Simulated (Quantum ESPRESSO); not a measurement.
Output of a Quantum ESPRESSO run (abridged):

```
     Message from routine setup:
     using ibrav=0 with symmetry is DISCOURAGED, use correct ibrav instead
     G-vector sticks info
     --------------------
     sticks:   dense  smooth     PW     G-vecs:    dense   smooth      PW
     Sum        1975    1573    505               108831    77775   13859

     bravais-lattice index     =            0
     lattice parameter (alat)  =      19.2900  a.u.
     unit-cell volume          =    2277.8183 (a.u.)^3
     number of atoms/cell      =           36
     number of atomic types    =            4
     number of electrons       =       176.00
     number of Kohn-Sham states=          106
     kinetic-energy cutoff     =      40.0000  Ry
     charge density cutoff     =     200.0000  Ry
     scf convergence threshold =      1.0E-08
     mixing beta               =       0.7000
     number of iterations used =            8  plain     mixing
     Exchange-correlation=  SLA  PZ   NOGX NOGC
                           (   1   1   0   0   0   0   0)

     crystal axes: (cart. coord. in units of alat)
               a(1) = (   0.985705  -0.168480   0.000000 )
               a(2) = (   0.985705   0.168480   0.000000 )
               a(3) = (  -0.282647   0.000000   0.955425 )

     reciprocal axes: (cart. coord. in units 2 pi/alat)
               b(1) = (  0.507251 -2.967711  0.150062 )
               b(2) = (  0.507251  2.967711  0.150062 )
               b(3) = ( -0.000000  0.000000  1.046655 )

     ./na_lda_v1.5.uspp.F.UPF
     Pseudo is Ultrasoft, Zval =  9.0
     Using radial grid of  819 points,  5 beta functions with:
     Q(r) pseudized with  8 coefficients,  rinner =    1.250   1.250   1.250
                                                       1.250   1.250

     ./c_lda_v1.2.uspp.F.UPF
     Pseudo is Ultrasoft + core correction, Zval =  4.0
     Using radial grid of  721 points,  4 beta functions with:
   [... lines left out ...]
         4        Na     tau(   4) = (  0.6858200  0.0130000  0.0738800  )
         5        Na     tau(   5) = (  0.0130000  0.6858200  0.5738800  )
         6        Na     tau(   6) = (  0.3141800  0.9870000  0.9261200  )
   [... 25 lines left out ...]
        32        H      tau(  32) = (  0.0102700  0.4714700  0.1364900  )
        33        H      tau(  33) = (  0.4714700  0.0102700  0.6364900  )
        34        H      tau(  34) = (  0.9897300  0.5285300  0.8635100  )
        35        H      tau(  35) = (  0.0000000  0.0000000  0.0000000  )
        36        H      tau(  36) = (  0.0000000  0.0000000  0.5000000  )

     number of k points=    18  Fermi-Dirac smearing, width (Ry)=  0.0073
                       cart. coord. in units 2pi/alat
        k(    1) = (   0.0000000   0.0000000   0.0000000), wk =   0.0400000
        k(    2) = (   0.0000000   0.0000000  -0.5233275), wk =   0.0400000
        k(    3) = (   0.1014502   0.5935421   0.0300124), wk =   0.1600000
   [... 15 lines left out ...]

     Dense  grid:   108831 G-vectors     FFT dimensions: (  90,  90,  90)

     Smooth grid:    77775 G-vectors     FFT dimensions: (  80,  80,  80)

     Initial potential from superposition of free atoms

     starting charge     175.9666, renormalised to     176.0000
     Self-consistent Calculation

     iteration #  1     ecut=    40.00 Ry     beta= 0.70
     Davidson diagonalization with overlap

---- Real-time Memory Report at c_bands before calling an iterative solver
           483 MiB given to the printing process from OS
           467 MiB allocation reported by mallinfo(arena+hblkhd)
------------------
     ethr =  1.00E-02,  avg # of iterations =  5.9

     total energy              =   -1144.46468158 Ry
     estimated scf accuracy    <       4.77185854 Ry

     iteration #  2     ecut=    40.00 Ry     beta= 0.70
     Davidson diagonalization with overlap

---- Real-time Memory Report at c_bands before calling an iterative solver
           684 MiB given to the printing process from OS
           516 MiB allocation reported by mallinfo(arena+hblkhd)
------------------
     ethr =  2.71E-03,  avg # of iterations =  2.0

     total energy              =   -1145.79453579 Ry
     estimated scf accuracy    <       3.53370698 Ry

     iteration #  3     ecut=    40.00 Ry     beta= 0.70
   [... lines left out ...]
------------------
     ethr =  2.01E-03,  avg # of iterations =  2.0

     total energy              =   -1146.41743739 Ry
     estimated scf accuracy    <       0.06425517 Ry

   [... 6 blocks of this kind left out ...]

     iteration # 10     ecut=    40.00 Ry     beta= 0.70
     Davidson diagonalization with overlap

---- Real-time Memory Report at c_bands before calling an iterative solver
           702 MiB given to the printing process from OS
           535 MiB allocation reported by mallinfo(arena+hblkhd)
------------------
     ethr =  7.39E-10,  avg # of iterations =  2.0

     total energy              =   -1146.44262922 Ry
     estimated scf accuracy    <       0.00000007 Ry

     iteration # 11     ecut=    40.00 Ry     beta= 0.70
     Davidson diagonalization with overlap

---- Real-time Memory Report at c_bands before calling an iterative solver
           703 MiB given to the printing process from OS
           535 MiB allocation reported by mallinfo(arena+hblkhd)
------------------
     ethr =  3.84E-11,  avg # of iterations =  2.0
     End of self-consistent calculation

          k = 0.0000 0.0000 0.0000 (  9773 PWs)   bands (ev):

   -46.3387 -46.3387 -46.3385 -46.3385 -46.2505 -46.2505 -20.0588 -20.0157
   -19.8220 -19.8017 -18.9292 -18.9278 -18.9074 -18.8972 -18.8929 -18.8709
   -18.8697 -18.8359 -18.8358 -18.8354 -18.8352 -18.8145 -18.8099 -18.7968
   -18.7510 -18.7344 -18.7331 -18.7331 -17.4666 -17.3168 -17.1670 -17.0528
   -16.7836 -16.7131 -16.4528 -16.3769 -16.3522 -16.3389 -16.2471 -16.1916
    -7.0864  -6.9078  -6.2025  -5.7730  -5.5819  -5.3943  -5.1966  -4.8964
    -4.6248  -4.1958  -4.1139  -3.9396  -3.9137  -3.8616  -3.4466  -3.4259
    -3.2666  -3.2149  -3.1534  -3.1459  -2.2810  -1.8696  -1.6676  -1.6327
    -1.5021  -1.4883  -0.3885   0.0208   0.1307   0.2267   0.3133   0.3931
     0.4064   0.4474   0.4954   0.5075   0.5178   0.6711   0.7062   0.7470
     0.9038   0.9195   0.9520   1.0000   1.5357   1.6325   1.9505   2.0913
     6.7315   7.9324   7.9771   8.2073   8.3236   8.5436   8.6074   8.7261
     8.7901   9.0748   9.9092  10.4723  10.6364  10.7632  11.7272  11.8071
    11.9585  12.1616

     occupation numbers
     1.0000   1.0000   1.0000   1.0000   1.0000   1.0000   1.0000   1.0000
     1.0000   1.0000   1.0000   1.0000   1.0000   1.0000   1.0000   1.0000
     1.0000   1.0000   1.0000   1.0000   1.0000   1.0000   1.0000   1.0000
     1.0000   1.0000   1.0000   1.0000   1.0000   1.0000   1.0000   1.0000
     1.0000   1.0000   1.0000   1.0000   1.0000   1.0000   1.0000   1.0000
     1.0000   1.0000   1.0000   1.0000   1.0000   1.0000   1.0000   1.0000
     1.0000   1.0000   1.0000   1.0000   1.0000   1.0000   1.0000   1.0000
     1.0000   1.0000   1.0000   1.0000   1.0000   1.0000   1.0000   1.0000
     1.0000   1.0000   1.0000   1.0000   1.0000   1.0000   1.0000   1.0000
     1.0000   1.0000   1.0000   1.0000   1.0000   1.0000   1.0000   1.0000
     1.0000   1.0000   1.0000   1.0000   1.0000   1.0000   1.0000   1.0000
     0.0000   0.0000   0.0000   0.0000   0.0000   0.0000   0.0000   0.0000
     0.0000   0.0000   0.0000   0.0000   0.0000   0.0000   0.0000   0.0000
     0.0000   0.0000

   [... lines left out ...]
     the Fermi energy is     4.6352 ev
!    total energy              =   -1146.44262904 Ry
   [... lines left out ...]

     convergence has been achieved in  11 iterations

     Forces acting on atoms (cartesian axes, Ry/au):

     atom    1 type  1   force =     0.00000000   -0.00008002    0.00000000
     atom    2 type  1   force =     0.00000000    0.00008002    0.00000000
     atom    3 type  1   force =     0.00196333   -0.00028144   -0.00100200
     atom    4 type  1   force =    -0.00196333   -0.00028144    0.00100200
     atom    5 type  1   force =    -0.00196333    0.00028144    0.00100200
     atom    6 type  1   force =     0.00196333    0.00028144   -0.00100200
   [... 25 lines left out ...]
     atom   32 type  4   force =    -0.09897390    0.02530317   -0.01310070
     atom   33 type  4   force =    -0.09897390   -0.02530317   -0.01310070
     atom   34 type  4   force =     0.09897390   -0.02530317    0.01310070
     atom   35 type  4   force =     0.00000000    0.00000000    0.00000000
     atom   36 type  4   force =     0.00000000    0.00000000    0.00000000

     Total force =     0.429315     Total SCF correction =     0.000150

          total   stress  (Ry/bohr**3)                   (kbar)     P=       48.47
   0.00048462   0.00000000   0.00001959           71.29        0.00        2.88
  -0.00000000  -0.00001729   0.00000000           -0.00       -2.54        0.00
   0.00001959   0.00000000   0.00052117            2.88        0.00       76.67

   JOB DONE.
```

### Question
What input produced this log?

### Answer
Other spellings and defaults could give the same log, and not every line can be read from it. The input that was run (DFT, LDA (PZ), plane waves, GBRV 1.5 ultrasoft (LDA) pseudopotentials):

```fortran
&control
    calculation = 'scf',
    prefix = 'Na3H5(CO4)2',
    outdir = './tmp',
    pseudo_dir = './',
    verbosity = 'high',
    tprnfor = .true.,
    tstress = .true.,
/
&system
    ibrav = 0,
    nat = 36,
    ntyp = 4,
    ecutwfc = 40,
    ecutrho = 200,
    occupations = 'smearing',
    smearing = 'fermi-dirac',
    degauss = 0.0073499,
/
&electrons
    conv_thr = 1e-8,
    mixing_beta = 0.7,
/
ATOMIC_SPECIES
Na    22.9898  na_lda_v1.5.uspp.F.UPF
C     12.0110  c_lda_v1.2.uspp.F.UPF
O     15.9990  o_lda_v1.2.uspp.F.UPF
H      1.0080  h_lda_v1.4.uspp.F.UPF
ATOMIC_POSITIONS bohr
Na   17.6511923748    1.6110806927    4.6075373235
Na   14.9250611842   -1.6110806927   13.8226119706
Na   22.4176541396   -2.1866523676    7.8534552172
Na   12.8847306099   -2.1866523676    1.3616194298
Na   10.1585994193    2.1866523676   10.5766940769
Na   19.6915229490    2.1866523676   17.0685298643
C    21.9895408981   -1.5259311846    1.9014385027
C    13.3128438514   -1.5259311846    7.3136361444
C    10.5867126608    1.5259311846   16.5287107915
C    19.2634097075    1.5259311846   11.1165131498
O    24.2015739696   -0.6600711867    1.8798752280
O    11.1008107799   -0.6600711867    7.3351994191
O     8.3746795893    0.6600711867   16.5502740661
O    21.4754427790    0.6600711867   11.0949498751
O    15.6922579881   -2.4062860988   18.2132264369
O    14.1578643802   -2.4062860988    9.4319975043
O    16.8839955708    2.4062860988    0.2169228572
O    18.4183891787    2.4062860988    8.9981517899
O    20.6404606496   -1.6013307491    3.8329181487
O    14.6619241000   -1.6013307491    5.3821564984
O    11.9357929094    1.6013307491   14.5972311454
O    17.9143294590    1.6013307491   13.0479927958
O    25.1501730055    1.0765887805    6.5198496143
O    10.1522117440    1.0765887805    2.6952250328
O     7.4260805534   -1.0765887805   11.9102996799
O    22.4240418149   -1.0765887805   15.7349242614
H    24.8806040376    0.6105414729    4.7855725657
H    10.4217807120    0.6105414729    4.4295020813
H     7.6956495214   -0.6105414729   13.6445767284
H    22.1544728470   -0.6105414729   14.0006472128
H    26.8866354075    1.4988913408    6.6995435699
H     8.4157493421    1.4988913408    2.5155310772
H     5.6896181515   -1.4988913408   11.7306057242
H    24.1605042169   -1.4988913408   15.9146182170
H     0.0000000000    0.0000000000    0.0000000000
H    -2.7261311906    0.0000000000    9.2150746471
K_POINTS automatic
5 5 2  0 0 0
CELL_PARAMETERS angstrom
  10.0619120000    -1.7198160000     0.0000000000
  10.0619120000     1.7198160000     0.0000000000
  -2.8852130000     0.0000000000     9.7528150000
```

The starting cell comes from a database of published, mostly measured structures (it also holds non-ambient and calculated ones), without a prior relaxation at this level. Its lattice was rescaled by a random factor within 2.5 % of one. With a pressure of about 5 GPa the cell is away from its equilibrium volume at this level. Forces in this geometry exceed 1 eV/Å.
